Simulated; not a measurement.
## GaBi (model structure, relaxed from the alpha GeTe type to rocksalt, Fm-3m, No. 225): enthalpy of formation by level of theory

No measured value is used here.

| level (code) | value (eV/atom) |
|---|---|
| PBE | 0.111 |
| PBEsol | 0.099 |
| PBE-D3(BJ) | 0.092 |

Density-functional levels without +SOC have no spin–orbit coupling, which shifts binding energies of heavy elements. Each level is taken at its own relaxed cell. The program's density-functional and Hartree–Fock values are scalar-relativistic unless marked +SOC, with PAW data made under PBE.

A model structure was made by putting elements into a prototype or built by hand; it is no filed structure, need not be a known phase, and can be a saddle point held by its symmetry.

The program is a quantum-chemistry and plane-wave code.
